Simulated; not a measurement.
Cell and atoms of liquid or glassy (it is in mid-quench) In9Ga9Zn9O36H2: The frame is taken from the quench, at a set temperature of 1667 K (mean kinetic temperature of the ramp that ends there 1944 K), run with the CHGNet potential and a short-range wall. O atoms were pushed apart under 1.9 Å during the dynamics, to hinder bonds among them. The volume is set by the preparation, not predicted. It is a model cell: composition and starting density were chosen by hand, and all elements were melted together. Formal charges leave 2 electrons over. The stretch lasted under a few ps.

```xyz
65
Lattice="9.4052 0.0000 0.0000 0.0000 9.4052 0.0000 0.0000 0.0000 9.4052" Properties=species:S:1:pos:R:3 pbc="T T T"
In     2.2306     4.4552     6.3154
In     4.9680     8.5606     4.3526
In     5.8662     5.0585     6.0287
In     0.4124     2.2061     5.8563
In     5.0568     3.1896     0.6880
In     0.7276     8.2493     0.1440
In     7.8575     0.7325     8.4471
In     7.7031     6.7159     2.1518
In     8.1139     3.5054     1.8056
Ga     5.0935     5.8556     8.8697
Ga     9.2885     5.5817     5.0505
Ga     3.4371     0.7097     2.0512
Ga     0.4439     5.1299     0.1227
Ga     8.7842     9.1486     4.7029
Ga     2.0978     8.4752     6.2532
Ga     4.5716     3.2232     3.5428
Ga     4.6264     6.1301     3.0538
Ga     8.1957     4.2826     7.8504
Zn     7.7288     7.1456     8.5395
Zn     1.7594     7.4961     3.4705
Zn     2.4212     3.7838     0.7544
Zn     5.7714     8.6337     0.9521
Zn     0.3459     1.2344     2.1791
Zn     2.3396     1.0556     8.6509
Zn     4.9017     7.9040     7.0677
Zn     7.0818     2.1965     4.1105
Zn     4.3912     1.9693     6.6846
O      7.3601     2.4922     0.0983
O      0.7139     4.3782     7.8218
O      5.9074     4.1402     7.8532
O      0.6849     4.0181     1.4372
O      7.8735     5.3044     0.1349
O      0.2717     6.5517     1.2115
O      7.9027     5.7182     6.3462
O      5.1983     0.5009     2.6147
O      5.4702     2.4899     4.9962
O      0.8667     1.2549     0.2840
O      1.5375     9.1051     2.1921
O      5.7877     7.6343     8.7003
O      0.7406     4.0201     5.0903
O      9.0428     7.4193     3.9590
O      5.5325     6.1289     1.4221
O      7.6556     9.1139     1.2745
O      3.8263     4.1811     8.8112
O      5.7471     0.6603     7.5737
O      8.1824     5.0072     3.5019
O      8.8938     8.6561     7.6927
O      4.2663     6.1650     7.1327
O      0.8359     0.2005     5.6083
O      2.4137     8.4927     8.1054
O      3.5225     7.5517     2.8557
O      8.8484     1.9465     3.5100
O      2.8839     5.3641     2.3607
O      3.8131     9.0132     5.8128
O      1.6395     6.7764     5.3955
O      4.2884     4.9141     4.3167
O      2.4903     2.2865     7.0264
O      3.7330     1.5310     0.4583
O      8.3504     2.3546     7.0632
O      6.2273     6.7726     4.1003
O      7.2132     0.3120     5.2438
O      3.0270     2.4909     2.7570
O      6.0423     3.5346     2.3457
H      2.2696     5.9305     1.9304
H      6.2005     0.7814     6.6751
```

Calculation: PBE, scalar-relativistic without spin-orbit coupling (plane waves to 420 eV, PAW). Sampling: the zone centre alone; Fermi-Dirac width 0.1 eV; no spin polarisation.

Question: What static pressure (without the ions' kinetic part) does the frame have on this sampling and cutoff?

Answer: 5.22 GPa

Question: Give the forces on the atoms.

Answer: 
```json
[
 {"atom": "In1", "Fx": "3.70", "Fy": "1.79", "Fz": "1.58"},
 {"atom": "In2", "Fx": "3.19", "Fy": "0.05", "Fz": "-3.60"},
 {"atom": "In3", "Fx": "-0.83", "Fy": "0.56", "Fz": "-2.49"},
 {"atom": "In4", "Fx": "1.90", "Fy": "-1.19", "Fz": "-0.96"},
 {"atom": "In5", "Fx": "1.61", "Fy": "-2.06", "Fz": "-2.79"},
 {"atom": "In6", "Fx": "1.23", "Fy": "2.69", "Fz": "0.16"},
 {"atom": "In7", "Fx": "-0.97", "Fy": "3.35", "Fz": "1.55"},
 {"atom": "In8", "Fx": "-0.13", "Fy": "0.17", "Fz": "2.73"},
 {"atom": "In9", "Fx": "-0.06", "Fy": "0.06", "Fz": "0.83"},
 {"atom": "Ga10", "Fx": "-1.02", "Fy": "-2.17", "Fz": "0.43"},
 {"atom": "Ga11", "Fx": "-2.21", "Fy": "3.05", "Fz": "-2.32"},
 {"atom": "Ga12", "Fx": "-1.90", "Fy": "-0.01", "Fz": "1.20"},
 {"atom": "Ga13", "Fx": "-0.04", "Fy": "1.17", "Fz": "-1.27"},
 {"atom": "Ga14", "Fx": "-1.40", "Fy": "-2.76", "Fz": "-1.20"},
 {"atom": "Ga15", "Fx": "-0.43", "Fy": "-1.92", "Fz": "1.02"},
 {"atom": "Ga16", "Fx": "-1.63", "Fy": "-0.13", "Fz": "0.52"},
 {"atom": "Ga17", "Fx": "-0.11", "Fy": "-0.24", "Fz": "-1.46"},
 {"atom": "Ga18", "Fx": "-3.03", "Fy": "-2.57", "Fz": "-1.65"},
 {"atom": "Zn19", "Fx": "0.17", "Fy": "0.33", "Fz": "-1.16"},
 {"atom": "Zn20", "Fx": "-1.27", "Fy": "0.02", "Fz": "0.04"},
 {"atom": "Zn21", "Fx": "1.08", "Fy": "-0.56", "Fz": "1.42"},
 {"atom": "Zn22", "Fx": "0.09", "Fy": "0.94", "Fz": "1.39"},
 {"atom": "Zn23", "Fx": "1.51", "Fy": "-1.21", "Fz": "-2.47"},
 {"atom": "Zn24", "Fx": "0.85", "Fy": "0.33", "Fz": "-1.47"},
 {"atom": "Zn25", "Fx": "-0.74", "Fy": "2.40", "Fz": "-0.18"},
 {"atom": "Zn26", "Fx": "-0.05", "Fy": "-1.45", "Fz": "0.84"},
 {"atom": "Zn27", "Fx": "0.21", "Fy": "-0.27", "Fz": "-0.02"},
 {"atom": "O28", "Fx": "-0.55", "Fy": "0.69", "Fz": "0.87"},
 {"atom": "O29", "Fx": "-0.31", "Fy": "1.31", "Fz": "1.39"},
 {"atom": "O30", "Fx": "2.50", "Fy": "0.72", "Fz": "0.17"},
 {"atom": "O31", "Fx": "0.49", "Fy": "-2.12", "Fz": "0.99"},
 {"atom": "O32", "Fx": "0.04", "Fy": "0.01", "Fz": "-1.71"},
 {"atom": "O33", "Fx": "1.40", "Fy": "2.28", "Fz": "0.19"},
 {"atom": "O34", "Fx": "0.10", "Fy": "-0.79", "Fz": "1.76"},
 {"atom": "O35", "Fx": "-0.04", "Fy": "-1.24", "Fz": "0.09"},
 {"atom": "O36", "Fx": "-0.80", "Fy": "0.46", "Fz": "0.99"},
 {"atom": "O37", "Fx": "-2.51", "Fy": "-0.58", "Fz": "0.22"},
 {"atom": "O38", "Fx": "1.41", "Fy": "-0.01", "Fz": "0.26"},
 {"atom": "O39", "Fx": "1.11", "Fy": "-0.31", "Fz": "0.48"},
 {"atom": "O40", "Fx": "0.61", "Fy": "-0.47", "Fz": "-1.13"},
 {"atom": "O41", "Fx": "0.24", "Fy": "1.01", "Fz": "-0.51"},
 {"atom": "O42", "Fx": "0.86", "Fy": "0.27", "Fz": "-1.35"},
 {"atom": "O43", "Fx": "0.39", "Fy": "-1.78", "Fz": "-0.87"},
 {"atom": "O44", "Fx": "-2.07", "Fy": "1.04", "Fz": "1.63"},
 {"atom": "O45", "Fx": "0.01", "Fy": "0.61", "Fz": "-1.31"},
 {"atom": "O46", "Fx": "-0.22", "Fy": "-0.57", "Fz": "-1.15"},
 {"atom": "O47", "Fx": "0.09", "Fy": "-3.10", "Fz": "0.96"},
 {"atom": "O48", "Fx": "-0.19", "Fy": "-0.90", "Fz": "-0.63"},
 {"atom": "O49", "Fx": "0.89", "Fy": "0.95", "Fz": "-0.39"},
 {"atom": "O50", "Fx": "-0.47", "Fy": "-0.05", "Fz": "0.32"},
 {"atom": "O51", "Fx": "1.35", "Fy": "3.13", "Fz": "1.11"},
 {"atom": "O52", "Fx": "-0.82", "Fy": "0.43", "Fz": "1.79"},
 {"atom": "O53", "Fx": "0.41", "Fy": "-2.89", "Fz": "-0.74"},
 {"atom": "O54", "Fx": "-0.84", "Fy": "1.02", "Fz": "1.71"},
 {"atom": "O55", "Fx": "0.24", "Fy": "-0.80", "Fz": "0.94"},
 {"atom": "O56", "Fx": "0.34", "Fy": "-2.01", "Fz": "2.89"},
 {"atom": "O57", "Fx": "0.25", "Fy": "0.44", "Fz": "-1.13"},
 {"atom": "O58", "Fx": "1.08", "Fy": "-0.18", "Fz": "-1.14"},
 {"atom": "O59", "Fx": "-1.97", "Fy": "1.42", "Fz": "1.39"},
 {"atom": "O60", "Fx": "-1.54", "Fy": "1.05", "Fz": "-0.12"},
 {"atom": "O61", "Fx": "-1.39", "Fy": "0.38", "Fz": "-0.45"},
 {"atom": "O62", "Fx": "0.87", "Fy": "-0.20", "Fz": "0.45"},
 {"atom": "O63", "Fx": "-0.15", "Fy": "-0.17", "Fz": "1.88"},
 {"atom": "H64", "Fx": "-0.78", "Fy": "1.15", "Fz": "-0.88"},
 {"atom": "H65", "Fx": "0.27", "Fy": "-0.56", "Fz": "0.36"}
]
```
(forces in eV/Å)
